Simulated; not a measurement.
A run: Cu with a change (Cu → Co); r2SCAN, PAW, 500 eV (no spin-orbit coupling).

Input:

Input:
```yaml
crystal:
  lattice:
    - [0, 1.7567363346, 1.7567363346]
    - [1.7567363346, 0, 1.7567363346]
    - [1.7567363346, 1.7567363346, 0]
  atoms:
    - { symbol: Co, position: [0, 0, 0], spin: 2.1 }
basis: { ecutwfc: 500, ecutrho_ratio: 4, xc_grid: 4, fft_grid_basis: typed }
kpoints: { mp_grid: { grid: [23, 23, 23] } }
hamiltonian:
  xc: r2scan
  dispersion: none
  pseudopotentials: { kind: paw }
magnetization: { spin_polarized: true }
scf: { occupations: { method: fermi_dirac, width: 0.05 } }
output: { forces: true, stress: true }
checkpoint: { write: state.ck, write_every: 1000 }
```

Output (explanatory and most iteration lines left out):

```
Pseudopotential: Co, paw, valence charge 17
Crystal: 1 atoms, lattice volume = 10.843 Å³
Basis set: ecut = 500 eV, 283 PW (Γ), exchange–correlation on 80×80×80 points (64 copies of the dense FFT grid, shifted against one another)
Bands: 14, of which v1, the nominal top of the filled ones, is band 9 counted from 1 (8 counted from 0)
Symmetry: 48 space group operations
Space group: Fm-3m (ITA 225), of the structure as read, at distance tolerance 2.2e-5 Å
k-points: 364 of 12167
Functional: x = r2scan, c = r2scan; τ floored in thin density (d = 2e-4 eV/Å³)
SCF iter   1: F=—  HF=-5131.121938 eV  |F-HF|=—  |Δ(HF+E_count)|=         —  Δρ=1.09e-1 (↑2.43e-2 ↓1.09e-1)  dr2=1.12e0  dr2_τ=8.89e-3  dr2_m=1.92e-1  M=1.986 μB ∫|m|=2.099 μB  β_m=1.00  ethr=3.10e-3  ⟨swp⟩=5.5  Hψ=51122  notcnv=0
SCF iter   2: F=—  HF=-5130.825365 eV  |F-HF|=—  |Δ(HF+E_count)|=   2.97e-1  Δρ=3.11e-2 (↑3.11e-2 ↓1.36e-2)  dr2=7.51e-2  dr2_τ=5.58e-3  dr2_m=1.20e-2  M=1.931 μB ∫|m|=2.155 μB  β_m=1.00  ethr=3.10e-3  ⟨swp⟩=3.1  Hψ=24913  notcnv=0  defer=414  κ⁻¹=1.0e0(r=1)
SCF 1 converged in 16 iterations: F = -5131.558369 eV  dr2 = 1.24e-8
SCF converged after 16 iterations
Magnetization: 1.8456 μB (9.4228 up, 7.5772 down)
Absolute magnetization: 2.0873 μB (∫|ρ↑−ρ↓|, with the PAW one-centre terms)
Free energy (F): -5131.558369 eV
Internal energy: -5131.553379 eV  (E = F + TS)
E sigma→0 (E₀):  -5131.555874 eV
Entropy (-TS):   -0.004990 eV (-4.990 meV/atom)
Fermi energy:    19.046842 eV
--- Forces (eV/Å), atoms counted from 1 ---
  atom   1  Co    -0.00000000     0.00000000     0.00000000
--- Stress (GPa, compression-positive) ---
        0.000898      -0.000000       0.000000
       -0.000000       0.000898       0.000000
       -0.000000      -0.000000       0.000898
  P = ⅓ Tr σ = 0.0009 GPa (0.009 kbar)
```

The magnetic state is the one reached from the starting moments; lower states were not searched for. Swap products start from the parent's structure and symmetry; they can be hypothetical, and stability was not tested.
